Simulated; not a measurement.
## Li interstitial (metastable zinc-blende GaN host)

All values below come from PBE, PAW (plane waves to 420 eV). A 2×2×2 supercell of 64 sites was used; the energies come from a 2×2×2 shifted sampling of its zone. Site at the start: void with 4N nearest. Energies of charged states are corrected for periodic images (point charge plus alignment at distant sites). Dielectric constants: PBE linear response of the host. Host gap at this level: 1.54 eV. A cell of this size leaves errors of a few tenths of an eV. Levels are measured in PBE's own, too narrow, gap. Spin–orbit coupling is left out. Each state is the lowest found from its start.

Formation energies E_f are given with the Fermi level at the valence-band maximum. Chemical conditions: Ga-rich (Δμ(Li) = -0.65 eV, bounded by LiGa (Fd-3m); only phases computed here count, gases as isolated molecules at 0 K); N-rich (Δμ(Li) = -0.018 eV, bounded by Li2Ga (Cmcm); only phases computed here count, gases as isolated molecules at 0 K). Reference phases: Li: bcc Li. Lithium nitrides such as Li3N weren't among the competing phases. Li3N is stable and would hold Li to a lower chemical potential under N-rich conditions, so the N-rich E_f is too low and doesn't show that N-rich growth favours this interstitial.

The name describes the start; the neighbours show where the added atom ended.

| charge | moment (μB) | largest move off a lattice site (Å) | neighbours of the added atom at the end (Å) | image correction with alignment (eV) | E_f, Ga-rich (eV) | E_f, N-rich (eV) |
|---|---|---|---|---|---|---|
| +1 | not spin-polarised | 0.11 | N 1.94, N 1.94, N 1.94, N 1.94 | 0.27 | -0.30 | -0.93 |
| 0* | fractional | 0.11 | N 1.94, N 1.94, N 1.94, N 1.94 | – | – | – |

* At this level the carrier isn't localised at the defect: at charge 0 electrons occupy the conduction band. Such a state is shallow or no state of the defect, and this cell gives it no level.

No other site or start that was run ended lower by more than 0.1 eV.
